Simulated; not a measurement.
A set of related cells and their work function (top / bottom face where they differ).

Cell A: a slab of Zr (hcp, P6₃/mmc) cut along (0001), 33 atoms, hexagonal cell of 6.46 Å (36.2 Å²), symmetry P3m1 within 0.02 Å, 19.0 Å thick under 16 Å of vacuum, in-plane vectors held at the crystal's; planes from bottom to top: Zr4 × 8 | O; added, foreign or displaced atoms, above the top plane: O bound to 3 Zr at 2.08 Å; spin state with PBE: run without spin, k-point mesh 7×7×1.
```yaml
crystal:
  lattice:
    - [6.46122, 0.00000, 0.00000]
    - [3.23061, 5.59558, 0.00000]
    - [0.00000, 0.00000, 34.98344]
  atoms:
    - { symbol: Zr, position: [0.83334, 0.33334, 0.23101] }
    - { symbol: Zr, position: [0.33333, 0.33334, 0.23101] }
    - { symbol: Zr, position: [0.83334, 0.83333, 0.23101] }
    - { symbol: Zr, position: [0.33333, 0.83333, 0.23100] }
    - { symbol: Zr, position: [0.00002, 0.99999, 0.30061] }
    - { symbol: Zr, position: [0.49999, 0.99999, 0.30061] }
    - { symbol: Zr, position: [0.00000, 0.50000, 0.30060] }
    - { symbol: Zr, position: [0.49999, 0.50002, 0.30061] }
    - { symbol: Zr, position: [0.83328, 0.33328, 0.37599] }
    - { symbol: Zr, position: [0.33344, 0.33328, 0.37599] }
    - { symbol: Zr, position: [0.83328, 0.83344, 0.37599] }
    - { symbol: Zr, position: [0.33333, 0.83333, 0.37603] }
    - { symbol: Zr, position: [0.99984, 0.00008, 0.45014] }
    - { symbol: Zr, position: [0.50008, 0.00008, 0.45014] }
    - { symbol: Zr, position: [0.00000, 0.50000, 0.45006] }
    - { symbol: Zr, position: [0.50008, 0.49984, 0.45014] }
    - { symbol: Zr, position: [0.83343, 0.33343, 0.52366] }
    - { symbol: Zr, position: [0.33314, 0.33343, 0.52366] }
    - { symbol: Zr, position: [0.83343, 0.83314, 0.52366] }
    - { symbol: Zr, position: [0.33333, 0.83333, 0.52386] }
    - { symbol: Zr, position: [0.00135, 0.99933, 0.59782] }
    - { symbol: Zr, position: [0.49933, 0.99933, 0.59782] }
    - { symbol: Zr, position: [0.00000, 0.50000, 0.59738] }
    - { symbol: Zr, position: [0.49933, 0.50135, 0.59782] }
    - { symbol: Zr, position: [0.83033, 0.33033, 0.67263] }
    - { symbol: Zr, position: [0.33935, 0.33033, 0.67263] }
    - { symbol: Zr, position: [0.83033, 0.83935, 0.67263] }
    - { symbol: Zr, position: [0.33333, 0.83333, 0.67318] }
    - { symbol: Zr, position: [0.99560, 0.00220, 0.74583] }
    - { symbol: Zr, position: [0.50220, 0.00220, 0.74583] }
    - { symbol: Zr, position: [0.00000, 0.50000, 0.73960] }
    - { symbol: Zr, position: [0.50220, 0.49560, 0.74583] }
    - { symbol: O, position: [0.66667, 0.16667, 0.77326] }
```

Cell B: a slab of Zr (hcp, P6₃/mmc) cut along (0001), 33 atoms, hexagonal cell of 6.46 Å (36.2 Å²), symmetry P3m1 within 0.02 Å, 18.0 Å thick under 16 Å of vacuum, in-plane vectors held at the crystal's; planes from bottom to top: Zr4 × 7 | O | Zr4; added, foreign or displaced atoms, within the planes: O bound to 6 Zr at 2.24 Å; spin state with PBE: run without spin, k-point mesh 7×7×1.
```
Zr32O
1.0
    6.46122     0.00000     0.00000
    3.23061     5.59558     0.00000
    0.00000     0.00000    34.07989
Zr O
32 1
Cartesian
  6.45912   1.86398   8.07914
  3.23271   1.86398   8.07914
  8.07652   4.66541   8.07914
  4.84591   4.66298   8.08386
 -0.00012   0.00007  10.51729
  3.23073   0.00007  10.51729
  1.61530   2.79779  10.50906
  4.84591   2.79765  10.51729
  6.45933   1.86410  13.14954
  3.23249   1.86410  13.14954
  8.07652   4.66516  13.14954
  4.84591   4.66298  13.15951
  0.00173  -0.00100  15.75218
  3.22888  -0.00100  15.75218
  1.61530   2.79779  15.73019
  4.84591   2.79979  15.75218
  6.46220   1.86576  18.30836
  3.22963   1.86576  18.30836
  8.07652   4.66185  18.30836
  4.84591   4.66298  18.33976
  0.00914  -0.00528  20.93728
  3.22147  -0.00528  20.93728
  1.61530   2.79779  20.86287
  4.84591   2.80834  20.93728
  6.44744   1.85724  23.51982
  3.24439   1.85724  23.51982
  8.07652   4.67890  23.51982
  4.84591   4.66298  23.60630
 -0.01534   0.00886  26.07679
  3.24595   0.00886  26.07679
  1.61530   2.79779  25.96306
  4.84591   2.78008  26.07679
  4.84591   0.93260  24.79092
```

Cell C: a slab of Zr (hcp, P6₃/mmc) cut along (0001), 33 atoms, hexagonal cell of 6.46 Å (36.2 Å²), symmetry P3m1 within 0.02 Å, 18.0 Å thick under 16 Å of vacuum, in-plane vectors held at the crystal's; planes from bottom to top: Zr4 × 6 | O | Zr4 × 2; added, foreign or displaced atoms, within the planes: O bound to 6 Zr at 2.28–2.29 Å; spin state with PBE: run without spin, k-point mesh 7×7×1.
```
CELL_PARAMETERS angstrom
      6.46122     0.00000     0.00000
      3.23061     5.59558     0.00000
      0.00000     0.00000    34.07989
ATOMIC_POSITIONS crystal
  Zr 0.83338 0.33338 0.23699
  Zr 0.33325 0.33338 0.23699
  Zr 0.83338 0.83325 0.23699
  Zr 0.33333 0.83333 0.23701
  Zr 0.99988 0.00006 0.30844
  Zr 0.50006 0.00006 0.30844
  Zr 0.00000 0.50000 0.30845
  Zr 0.50006 0.49988 0.30844
  Zr 0.83328 0.33328 0.38579
  Zr 0.33344 0.33328 0.38579
  Zr 0.83328 0.83344 0.38579
  Zr 0.33333 0.83333 0.38583
  Zr 0.99980 0.00010 0.46189
  Zr 0.50010 0.00010 0.46189
  Zr 0.00000 0.50000 0.46184
  Zr 0.50010 0.49980 0.46189
  Zr 0.83373 0.33373 0.53754
  Zr 0.33255 0.33373 0.53754
  Zr 0.83373 0.83255 0.53754
  Zr 0.33333 0.83333 0.53757
  Zr 0.99922 0.00039 0.61381
  Zr 0.50039 0.00039 0.61381
  Zr 0.00000 0.50000 0.61260
  Zr 0.50039 0.49922 0.61381
  Zr 0.83298 0.33298 0.69159
  Zr 0.33404 0.33298 0.69159
  Zr 0.83298 0.83404 0.69159
  Zr 0.33333 0.83333 0.69221
  Zr 0.00012 0.99994 0.76335
  Zr 0.49994 0.99994 0.76335
  Zr 0.00000 0.50000 0.76544
  Zr 0.49994 0.50012 0.76335
  O  0.66667 0.16667 0.65242
```

Cell D: a slab of Zr (hcp, P6₃/mmc) cut along (0001), 33 atoms, hexagonal cell of 6.46 Å (36.2 Å²), symmetry P3m1 within 0.02 Å, 18.0 Å thick under 16 Å of vacuum, in-plane vectors held at the crystal's; planes from bottom to top: Zr4 × 5 | O | Zr4 × 3; added, foreign or displaced atoms, within the planes: O bound to 6 Zr at 2.28 Å; spin state with PBE: run without spin, k-point mesh 7×7×1.
```
CELL_PARAMETERS angstrom
      6.46122     0.00000     0.00000
      3.23061     5.59558     0.00000
      0.00000     0.00000    34.07989
ATOMIC_POSITIONS crystal
  Zr 0.83314 0.33314 0.23677
  Zr 0.33371 0.33314 0.23677
  Zr 0.83314 0.83371 0.23677
  Zr 0.33333 0.83333 0.23677
  Zr 0.00013 0.99993 0.30823
  Zr 0.49993 0.99993 0.30823
  Zr 0.00000 0.50000 0.30815
  Zr 0.49993 0.50013 0.30823
  Zr 0.83322 0.33322 0.38550
  Zr 0.33356 0.33322 0.38550
  Zr 0.83322 0.83356 0.38550
  Zr 0.33333 0.83333 0.38560
  Zr 0.99999 0.00000 0.46203
  Zr 0.50000 0.00000 0.46203
  Zr 0.00000 0.50000 0.46178
  Zr 0.50000 0.49999 0.46203
  Zr 0.83300 0.33300 0.53739
  Zr 0.33399 0.33300 0.53739
  Zr 0.83300 0.83399 0.53739
  Zr 0.33333 0.83333 0.53683
  Zr 0.00004 0.99998 0.61460
  Zr 0.49998 0.99998 0.61460
  Zr 0.00000 0.50000 0.61538
  Zr 0.49998 0.50004 0.61460
  Zr 0.83458 0.33458 0.69179
  Zr 0.33085 0.33458 0.69179
  Zr 0.83458 0.83085 0.69179
  Zr 0.33333 0.83333 0.69216
  Zr 0.99622 0.00189 0.76346
  Zr 0.50189 0.00189 0.76346
  Zr 0.00000 0.50000 0.76377
  Zr 0.50189 0.49622 0.76346
  O  0.66667 0.16667 0.57603
```

Computed with an electronic-structure code (plane waves, PAW), the program's default PAW set, cutoff 420 eV, 500 eV for r2SCAN. The structures are at rest with PBE, within the held lattices; other levels are single points on them. Neutral cells; Fermi-Dirac smearing of at most 0.10 eV in the solids, energies taken to zero width. The lattices are those relaxed with PBE, so at other levels the solids can be strained, which adds to the spread. Larger cells are relaxed from a start prepared with the learned potential CHGNet, on a coarser mesh till forces fall under 0.03 eV/Å, which some starts already meet. The structures are the rest points that the relaxations reached, not proven lowest. No correction for cell size. The runs are scalar-relativistic, without spin-orbit coupling. A dispersion term ran beside these levels; it doesn't touch the electrons. Vacuum level less Fermi level; the slabs are metallic.

Question: What does PBE give for the work function (top / bottom face where they differ) of each cell (eV)?

Answer: 
```tsv
cell	PBE
A	3.99 / 4.17
B	4.26 / 4.17
C	4.16
D	4.19
```

With PBE the top face's value is lowest for A and highest for B.

Question: And at the other levels?

Answer: 
```
system       r2SCAN
------  -----------
A       4.04 / 4.26
B       4.35 / 4.26
C              4.25
D              4.28
```

With r2SCAN the top face's value is lowest for A and highest for B.

The program is a first-principles code.
